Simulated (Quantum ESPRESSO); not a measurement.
**Short convergence ladders for WC (P3m1, 2 atoms in the cell)**

```
WC
1.0
    2.92455     0.00000     0.00000
   -1.46227     2.53274     0.00000
    0.00000     0.00000     2.85420
W C
1 1
Direct
  0.00000   0.00000   0.01752
  0.33333   0.66667   0.50000
```

Base method: LDA (PZ), GBRV 1.5 ultrasoft (LDA) pseudopotentials (plane waves; Quantum ESPRESSO 7.5).

Base settings: ecutwfc = 40 Ry; ecutrho = 320 Ry; occupations = smearing; smearing = gaussian; degauss = 0.0073499 Ry; potentials = {W: w_lda_v1.2.uspp.F.UPF, C: c_lda_v1.2.uspp.F.UPF}; K_POINTS = automatic 5 5 4 0 0 0; conv_thr = 1e-11 Ry; mixing_beta = 0.7.

The count of work is k-points × plane waves × bands × iterations; it is no time. Core times come from one kind of shared machine, to one figure; runs under 30 s give none.

**The cutoff for other potential files**

Level: DFT, LDA (PZ), plane waves, PSlibrary ultrasoft (LDA) pseudopotentials.

In this ladder: pseudopotentials = {W: W.pz-spn-rrkjus_psl.1.0.0.UPF, C: C.pz-n-rrkjus_psl.1.0.0.UPF}. Moved along: ecutrho.

The second cell is the first with its lattice scaled by 0.98.

The mesh stays at the base's, so the ladder's end is converged at best in this setting alone.

Only quantities that move along the ladder and can be compared are tabulated.

```tsv
ecutwfc	free energy less the last step's (meV/atom)	energy of the compressed cell less the first (meV/atom)	pressure (GPa)	largest difference of a force vector from the last step's (eV/Å)	count of work / last
25 Ry	601.87	-19.59	-58.41	0.052	0.14
30 Ry	142.18	-17.82	-27.31	0.028	0.14
38 Ry	40.14	-20.32	-18.20	0.003	0.19
47 Ry	18.97	-20.47	-17.78	0.000	0.28
55 Ry	8.40	-20.68	-17.42	0.000	0.36
66 Ry	3.66	-20.63	-17.05	0.000	0.47
82 Ry	1.66	-20.68	-17.06	0.000	0.64
110 Ry	0.00	-20.69	-16.96	0.000	1.0
```

State of the free energy at the end of the ladder: still drifting one way, by 3.7 meV/atom over the last two steps, so the last step is no safe reference.

Coarsest ecutwfc that holds the pressure within 0.5 GPa of the last step, with all finer ones: 55 Ry, at 0.36 of the last step's count of work; the step before is off by 0.81 GPa.

Coarsest ecutwfc that holds the energy of the compressed cell less the first within 0.5 meV/atom of the last step, with all finer ones: 38 Ry, at 0.19 of the last step's count of work; the step before is off by 2.9 meV/atom.

At the lowest cutoff the pressure lies 41.4 GPa under the last step's, the usual sign of Pulay stress in an incomplete plane-wave basis.

**The relaxed cell against the cutoff**

On WC (P-6m2, 2 atoms in the cell): atoms on their sites.

In this ladder: calculation = vc-relax; tprnfor = default; tstress = default. Moved along: ecutrho.

The mesh stays at the base's, so the ladder's end is converged at best in this setting alone.

Only quantities that move along the ladder and can be compared are tabulated.

| ecutwfc | relaxed volume (Å³/atom) | relaxation steps | core time / last (rough) |
|---|---|---|---|
| 20 Ry | 9.355 | 5 | – |
| 24 Ry | 10.022 | 4 | – |
| 28 Ry | 10.181 | 3 | – |
| 34 Ry | 10.115 | 3 | – |
| 40 Ry | 10.115 | 3 | 0.3 |
| 48 Ry | 10.163 | 3 | 0.4 |
| 60 Ry | 10.177 | 3 | 0.6 |
| 80 Ry | 10.176 | 3 | 1 |

Coarsest ecutwfc that holds the relaxed volume within 0.051 Å³/atom of the last step, with all finer ones: 48 Ry, at about 0.4 of the last step's time; the step before is off by 0.061 Å³/atom.

At the lowest cutoff the cell relaxes to a volume 8.1 % smaller than at the highest.

On the base run: the starting cell has typed, rounded lattice constants, without a prior relaxation at this level. Its lattice was rescaled by up to half a per cent. One atom was moved a little off its site on purpose. Spin polarisation is off. Without a gap this mesh is coarse (it stands for a supercell whose shortest vector is 11 Å).
